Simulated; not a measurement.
Consider a (001) superlattice of 6 layers of MgO and 6 of ZnO (both in the rock salt type), in-plane lattice that of ZnO strained by -3 %; the cell holds Mg6O12Zn6 (ZnO held in this type, which need not be the stable form). Offsets are the edge of ZnO less that of MgO.

Values marked by level come from PBE (plane waves to 420 eV, PAW); HSE06 (plane waves to 420 eV, PAW); HSE06 with spin-orbit coupling (plane waves to 420 eV, PAW). Geometries and values that name no level are of the first. Values not marked SOC have no spin–orbit coupling; PBE gaps are too small against experiment. Its k-point mesh 8×8×1, Fermi–Dirac width 0.01 eV. HSE06 ran on meshes of its own (6×6×1, 7×7×5); its edges and gaps are taken over the mesh and over extra points off it, mostly where PBE has its edges.

**Question.** Predict its period, gap and band alignment.

**Answer.** 
* **period**: 26.41 Å
* **in-plane lattice vector**: 2.970 Å
* **strain of bulk MgO held on this lattice, in plane and along the normal**: -1.26 %, then +0.88 %
* **strain of bulk ZnO held on this lattice, in plane and along the normal**: -3.00 %, then +4.37 %
* **PBE gap of the superlattice over the mesh and listed points off it**: 1.17 eV
* **HSE06 gap of the superlattice over the mesh and listed points off it**: 2.86 eV
* **HSE06+SOC gap of the superlattice over the mesh and listed points off it**: 2.86 eV
* **valence offset, ZnO less MgO (PBE)**: +0.81 eV
* **valence offset, ZnO less MgO (HSE06 edges on the PBE line-up)**: +0.75 eV
